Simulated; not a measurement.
```yaml
crystal:
  lattice:
    - [3.77091, 0.00000, 0.00000]
    - [-1.88546, 3.26571, 0.00000]
    - [0.00000, 0.00000, 34.13000]
  atoms:
    - { symbol: Se, position: [0.66667, 0.33333, 0.26310] }
    - { symbol: Ga, position: [0.33333, 0.66667, 0.29772] }
    - { symbol: Ga, position: [0.33333, 0.66667, 0.37035] }
    - { symbol: Se, position: [0.66667, 0.33333, 0.40719] }
    - { symbol: Y, position: [0.66667, 0.33333, 0.49169] }
    - { symbol: Y, position: [0.00000, 0.00000, 0.57217] }
    - { symbol: Y, position: [0.66667, 0.33333, 0.65321] }
    - { symbol: Y, position: [0.00000, 0.00000, 0.73186] }
```

Level of theory: PBE+D3(BJ) (plane waves to 420 eV, PAW). Scalar-relativistic, without spin–orbit coupling. Its k-point mesh 15×15×1, Fermi–Dirac width 0.05 eV. A dipole correction is on.

### Question
Name the layers and their stacking, and give its binding and band alignment.

### Answer
Y-slab (1×1) on GaSe (1×1), started at parallel, shifted by (1/3,2/3) (facing Y atop Se, held by symmetry; layers strained to one cell); relaxed from a spacing of 2.9 Å at this registry, which needn't be a minimum against sideways sliding.
The step of the vacuum level across the stack (top less bottom) comes out as -0.86 eV. The in-plane strain of Y-slab against the same thin slab relaxed alone comes out as +6.4 %. The interaction energy of the frozen layers is -61.2 meV/Å², the interaction energy without the D3 term at this geometry is -35.8 meV/Å² and the work functions of the lower and upper faces is 4.03 and 3.17 eV. The estimate of the barrier from a rigid shift of the sheet's edges comes out as withheld, since binding this strong or this close can mix the sheet's bands with the metal's and the work function of the free Y-slab face comes out as 3.19 eV. The electron barrier by the Schottky–Mott rule, from the layers frozen as in the stack is -0.69 eV.
